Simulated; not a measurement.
## NbSi2: pressure series

The reference is NbSi₂ (space group P6_422, No. 181).

```yaml
crystal:
  lattice:
    - [4.81039, 0.00000, 0.00000]
    - [-2.40519, 4.16592, 0.00000]
    - [0.00000, 0.00000, 6.61826]
  atoms:
    - { symbol: Nb, position: [0.50000, 0.50000, 0.66667] }
    - { symbol: Nb, position: [0.00000, 0.50000, 0.33333] }
    - { symbol: Nb, position: [0.50000, 0.00000, 0.00000] }
    - { symbol: Si, position: [0.68139, 0.84069, 0.33333] }
    - { symbol: Si, position: [0.84069, 0.68139, 0.00000] }
    - { symbol: Si, position: [0.15931, 0.84069, 0.66667] }
    - { symbol: Si, position: [0.31861, 0.15931, 0.33333] }
    - { symbol: Si, position: [0.15931, 0.31861, 0.00000] }
    - { symbol: Si, position: [0.84069, 0.15931, 0.66667] }
```

Cell and atoms are relaxed at each pressure.

Levels (PAW, earlier PAW set): PBE (420 eV, no SOC); r2SCAN (500 eV, scalar-relativistic without spin-orbit coupling).

The base cell above is that of PBE; each level relaxes its own structures.

```tsv
case	volume per atom, PBE	volume per atom, r2SCAN
pressure −2 GPa	14.91 Å³	14.73 Å³
pressure −1 GPa	14.82 Å³	14.64 Å³
pressure 3 GPa	14.49 Å³	___
pressure 7 GPa	14.20 Å³	___
pressure 15 GPa	13.69 Å³	13.57 Å³
pressure 30 GPa	12.94 Å³	12.84 Å³
pressure 50 GPa	12.17 Å³	12.11 Å³
pressure 75 GPa	11.45 Å³	___
pressure 100 GPa	10.88 Å³	___
```

Task: Some entries are withheld; estimate them.

Result: 
- pressure 3 GPa, volume per atom, r2SCAN: 14.33 Å³
- pressure 7 GPa, volume per atom, r2SCAN: 14.05 Å³
- pressure 75 GPa, volume per atom, r2SCAN: 11.40 Å³
- pressure 100 GPa, volume per atom, r2SCAN: 10.85 Å³

PBE lies above r2SCAN in every row, by 0.03 Å³ to 0.19 Å³. They put the cases in the same order.

Load acts through the strain it causes; cell and atoms are relaxed under it. No phonon test of stability was made. Competing high-pressure phases were not computed. All final runs are without spin polarisation. An odd electron count without spin: NbSi2.
